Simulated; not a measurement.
Take CoP2 (space group P2_1/c, No. 14; non-magnetic; a cell from a computed database, its experimental status unchecked) as the base.

```
CoP2
1.0
    5.47495     0.00000     0.00000
    0.00000     5.48391     0.00000
   -2.30822     0.00000     5.05223
Co P
4 8
Direct
  0.27224   0.49897   0.78989
  0.72776   0.50103   0.21011
  0.72776   0.99897   0.71011
  0.27224   0.00103   0.28989
  0.15712   0.87162   0.87061
  0.84288   0.12838   0.12939
  0.84288   0.37162   0.62939
  0.15712   0.62838   0.37061
  0.33954   0.37026   0.18324
  0.66046   0.62974   0.81676
  0.66046   0.87026   0.31676
  0.33954   0.12974   0.68324
```

Cartesian axes are those of the cell as printed.

Calculations: DFT with PBEsol, PAW potentials and a 420 eV plane-wave cutoff, no spin-orbit coupling.

Strains are applied to the cell and any free atomic positions relax; under biaxial strain the out-of-plane vector relaxes too; under stress the whole cell relaxes.

One change was made to it. Results:

| quantity | base | after |
|---|---|---|
| volume per atom | 12.64 Å³ | 12.62 Å³ |
| width of the top valence band | 0.86 eV | 0.88 eV |

### Question
What was done to the base?
A) uniaxial stress, 1 GPa compression along x
B) uniaxial strain ε_yy = +1.93 %
C) biaxial strain −1.99 %, plane normal [001], relaxed out of plane

### Answer
A, uniaxial stress, 1 GPa compression along x. For comparison, the volume per atom in the other runs: uniaxial strain ε_yy = +1.93 % gives 12.88 Å³; biaxial strain −1.99 %, plane normal [001], relaxed out of plane gives 12.27 Å³.

The levels and masses belong to the bands next to the band gap. Stability under load was not tested beyond the relaxation. Starting moments died away, wholly or in part, for the base; another magnetic solution may exist. All final runs are without spin polarisation.
